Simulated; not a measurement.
Band offset of MgTe/CdTe (111) on InSb by the potential line-up, from a (111) superlattice of 4 double layers of MgTe and 5 of CdTe (both in the zinc blende type), in-plane lattice that of InSb; the cell holds Mg4Te9Cd5 (MgTe held in this type, which need not be the stable form). Offsets are the edge of CdTe less that of MgTe.

Values marked by level come from PBE (plane waves to 420 eV, PAW); HSE06 (plane waves to 420 eV, PAW). Geometries and values that name no level are of the first. No spin–orbit coupling; with elements this heavy it can move edges by tenths of an eV. Its k-point mesh 6×6×1, Fermi–Dirac width 0.01 eV. HSE06 ran on meshes of its own (6×6×2); its edges and gaps are taken over the mesh and over extra points off it, mostly where PBE has its edges.

```tsv
quantity (eV)	MgTe	CdTe
valence edge over the bulk's mean potential (HSE06)	-0.945	-0.661
conduction edge over the same (HSE06)	1.973	0.731
```

In the superlattice the mean electrostatic potential energy in CdTe lies +0.228 eV against that in MgTe (PBE).

### Question
Work out the offsets and the type of alignment.

### Answer
Valence: -0.661 − (-0.945) + (+0.228) = +0.51 eV. Conduction: 0.731 − (1.973) + (+0.228) = -1.01 eV. The junction is type I (straddling).
